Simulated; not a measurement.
## A computed series for MoP: response to strain

Consider MoP (space group P-6m2, No. 187; a = 3.242 Å, c = 3.194 Å; relaxed with 0.1 eV smearing). Axes: x lies along a and z along c of the hexagonal cell.

Strains are applied to the cell and any free atomic positions relax; under biaxial strain the out-of-plane vector relaxes too; under stress the whole cell relaxes.

The values are results of PBE, spin-orbit coupling left out, not measurements.

Notes on the quantities. pressure: mean of the normal stresses, compression positive.

| change | pressure | volume per atom | space group |
|---|---|---|---|
| base | 0.0 GPa | 14.54 Å³ | P-6m2 (No. 187) |
| biaxial strain −3.12 %, plane normal [001], relaxed out of plane | 8.4 GPa | … | P-6m2 (No. 187) |
| biaxial strain −1.54 %, plane normal [001], relaxed out of plane | 3.9 GPa | … | P-6m2 (No. 187) |
| biaxial strain +4.94 %, plane normal [001], relaxed out of plane | -9.7 GPa | 15.53 Å³ | P-6m2 (No. 187) |
| isotropic strain −1.95 % | 15.0 GPa | 13.71 Å³ | P-6m2 (No. 187) |
| uniaxial strain ε_xx = +3.03 % | -5.6 GPa | 14.98 Å³ | Amm2 (No. 38) |
| uniaxial strain ε_yy = +3.44 % | -6.3 GPa | 15.04 Å³ | Amm2 (No. 38) |
| tensor shear ε_xz = +0.18 % | 0.0 GPa | 14.54 Å³ | C2 (No. 5) |
| tensor shear ε_xz = +3.91 % | 1.8 GPa | 14.52 Å³ | C2 (No. 5) |
| uniaxial stress, 5 GPa tension along x | – | 14.68 Å³ | Amm2 (No. 38) |

Problem. Complete the table.

Solution. 
- biaxial strain −3.12 %, plane normal [001], relaxed out of plane, volume per atom: 13.93 Å³
- biaxial strain −1.54 %, plane normal [001], relaxed out of plane, volume per atom: 14.24 Å³

Beyond what the load breaks, stability against distortions was not tested. All final runs are without spin polarisation. An odd electron count without spin: MoP.
